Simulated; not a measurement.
Consider Cu3PdN in the anti-perovskite structure (space group Pm-3m, No. 221; a = 3.8201 Å; a cell from a computed database, its experimental status unchecked).

The values are results of PBEsol, no SOC, not measurements.

Base values:

```
Property                          Value
-------------------  ------------------
Magnetic state       not spin-polarised
Lattice parameter a             3.820 Å
```

It is then changed as follows: Ru takes the place of Pd on all its sites; the structure is relaxed again.

Predict the new magnetic state.

The magnetic state goes from not spin-polarised to ferromagnetic.

What happens to the lattice parameter a?

The lattice parameter a decreases by 0.008 Å (3.820 Å → 3.812 Å).

The magnetic state is the one reached from the starting moments; the real material's order can differ, and small cells can't hold many antiferromagnetic ones. No phonon test of stability was made. As relaxed here, Cu3RuN is a hypothetical phase, not in the database extracts checked. Spin-polarised in the final run: Cu3RuN; the other runs are not.
